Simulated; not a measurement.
We look at the formation energy of Ca(BN)3 (Pm-3n) from the elements. Reaction: 3 B (R-3m) + Ca (fcc) + 3/2 N2 (gas) → Ca(BN)3 (Pm-3n). A negative value means that the right-hand side lies lower. The value is per atom of the solid.

Ca(BN)3 (Pm-3n), 14 atoms in the cell; this is a structure built by hand that this text hasn't matched to a measured one; metallic (partly filled levels) with PBE, k-point mesh 8×8×8 on the run's own vectors.
```xyz
14
Lattice="4.7425 0.0000 0.0000 0.0000 4.7425 0.0000 0.0000 0.0000 4.7425" Properties=species:S:1:pos:R:3 pbc="T T T"
Ca     0.0000     0.0000     0.0000
Ca     2.3713     2.3713     2.3713
B      1.1856     0.0000     2.3713
B      3.5569     0.0000     2.3713
B      2.3713     1.1856     0.0000
B      2.3713     3.5569     0.0000
B      0.0000     2.3713     1.1856
B      0.0000     2.3713     3.5569
N      1.1856     2.3713     0.0000
N      3.5569     2.3713     0.0000
N      0.0000     1.1856     2.3713
N      0.0000     3.5569     2.3713
N      2.3713     0.0000     1.1856
N      2.3713     0.0000     3.5569
```

B (R-3m), 12 atoms in the cell, k-point mesh 8×8×8 on the run's own vectors. Conventional cell: a = 4.8984 Å, b = 4.8984 Å, c = 12.5457 Å, α = 90.00°, β = 90.00°, γ = 120.00°.

Ca (fcc, Fm-3m), 1 atom in the cell, k-point mesh 18×18×18 on the run's own vectors. Conventional cell: a = 5.5264 Å, b = 5.5264 Å, c = 5.5264 Å, α = 90.00°, β = 90.00°, γ = 90.00°.

An isolated N2 molecule (singlet) in a box of 11 × 11 × 13 Å.

All numbers come from an electronic-structure code, plane waves with PAW, its PAW set soft_1, cutoff 420 eV, 500 eV for r2SCAN. The structures are at rest with PBE; other levels are single points on them, but for the rows marked own geometry. Neutral cells; Fermi-Dirac smearing of at most 0.10 eV in the solids, energies taken to zero width. The lattices are those relaxed with PBE, so at other levels the solids can be strained, which adds to the spread. A dispersion term (D3(BJ), or D4 for r2SCAN) was computed beside these levels and is taken off wherever the name lacks it. Space groups of crystals are read within 0.01 Å. No zero-point or thermal terms. Cells are local rest points, mostly with their start's symmetry.

Levels: PBE, PBE+D3(BJ), LDA, PBEsol, r2SCAN, r2SCAN (own geometry).

Do the levels agree on the sign?

uphill: PBE (0.09), r2SCAN (0.03), r2SCAN (own geometry) (0.03); downhill: PBE+D3(BJ) (-0.05), LDA (-0.30), PBEsol (-0.11) (values in eV/atom; within 0.02 eV/atom of zero counts as too close to call). The levels shown span 0.39 eV/atom, from LDA (-0.30) to PBE (0.09). They disagree on the sign.
